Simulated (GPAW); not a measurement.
GPAW 25.7.0, DFT, PBE, plane waves, PAW datasets of gpaw-data 1.0.1: Si (from the phase in space group 206, mp-168) (Si8), 8 atoms. Basis and mesh were picked for this test and aren't claimed converged.

```
Item                                                                           Result
-------------------------------------------  ----------------------------------------
cell                                         5.76, 5.76, 5.76 Å; 109.5, 109.5, 109.5°
task                                                                              scf
mode.name                                                                          pw
mode.ecut                                                                      350 eV
xc                                                                                PBE
k mesh                                                                          4×4×4
kpts.gamma                                                                       true
occupations.name                                                          fermi-dirac
occupations.width                                                             0.02 eV
convergence.density (electrons an electron)                                     1e-05
maxiter                                                                           150
parallel.kpt                                                                        2
parallel.band                                                                       1
parallel.domain                                                                     1
parallel.sl_auto                                                                false
parallel.augment_grids                                                           true
eigensolver.name                                                        dav (default)
eigensolver.niter                                                         2 (default)
mixer.method                                                       separate (default)
convergence.eigenstates (eV² an electron)                             4e-08 (default)
convergence.energy (eV an electron)                                  0.0005 (default)
k-points after symmetry                                                            14
bands                                                                              24
electrons                                                                          32
plane waves                                                                      2214
coarse grid                                                                  25*25*25
symmetry operations                                                                 6
```

One run each.

All on 2 ranks. Base settings, kept where nothing else is said: mixer.backend = pulay (default), mixer.beta = 0.05 (default), mixer.nmaxold = 5 (default), mixer.weight = 50 (default). The settings tried:
- mixer.beta = 0.1
- mixer.nmaxold = 16, mixer.weight = 100
- mixer.backend = broyden
- the base settings
- mixer.backend = fft
- mixer.beta = 0.02, mixer.weight = 100
- mixer.backend = fft, mixer.beta = 0.2
- mixer.backend = broyden, mixer.beta = 0.4, mixer.nmaxold = 8
- mixer.beta = 0.1, mixer.nmaxold = 10
- mixer.beta = 0.6, mixer.nmaxold = 8, mixer.weight = 1
- mixer.beta = 0.2, mixer.nmaxold = 8, mixer.weight = 10
- mixer.beta = 0.4, mixer.nmaxold = 8, mixer.weight = 1
- mixer.backend = broyden, mixer.beta = 0.2
- mixer.beta = 0.1, mixer.nmaxold = 3, mixer.weight = 1

### Question
Which settings need the fewest SCF iterations, which the most, and do any fail to converge?

### Answer
Fewest SCF iterations, with those close behind: mixer.beta = 0.6, mixer.nmaxold = 8, mixer.weight = 1 (9); mixer.backend = fft, mixer.beta = 0.2 (11); mixer.beta = 0.4, mixer.nmaxold = 8, mixer.weight = 1 (11); mixer.backend = broyden, mixer.beta = 0.4, mixer.nmaxold = 8 (11). Most among those that reach the base run's result: the base settings (33); mixer.backend = fft (30). All converged.

```json
[
 {"setting": "mixer.beta = 0.6, mixer.nmaxold = 8, mixer.weight = 1", "SCF iterations": "9", "end": "converged"},
 {"setting": "mixer.backend = fft, mixer.beta = 0.2", "SCF iterations": "11", "end": "converged"},
 {"setting": "mixer.beta = 0.4, mixer.nmaxold = 8, mixer.weight = 1", "SCF iterations": "11", "end": "converged"},
 {"setting": "mixer.backend = broyden, mixer.beta = 0.4, mixer.nmaxold = 8", "SCF iterations": "11", "end": "converged"},
 {"setting": "mixer.beta = 0.2, mixer.nmaxold = 8, mixer.weight = 10", "SCF iterations": "13", "end": "converged"},
 {"setting": "mixer.backend = broyden, mixer.beta = 0.2", "SCF iterations": "16", "end": "converged"},
 {"setting": "mixer.beta = 0.1", "SCF iterations": "17", "end": "converged"},
 {"setting": "mixer.nmaxold = 16, mixer.weight = 100", "SCF iterations": "17", "end": "converged"},
 {"setting": "mixer.beta = 0.1, mixer.nmaxold = 10", "SCF iterations": "18", "end": "converged"},
 {"setting": "mixer.beta = 0.1, mixer.nmaxold = 3, mixer.weight = 1", "SCF iterations": "18", "end": "converged"},
 {"setting": "mixer.beta = 0.02, mixer.weight = 100", "SCF iterations": "26", "end": "converged"},
 {"setting": "mixer.backend = broyden", "SCF iterations": "28", "end": "converged"},
 {"setting": "mixer.backend = fft", "SCF iterations": "30", "end": "converged"},
 {"setting": "the base settings", "SCF iterations": "33", "end": "converged"}
]
```
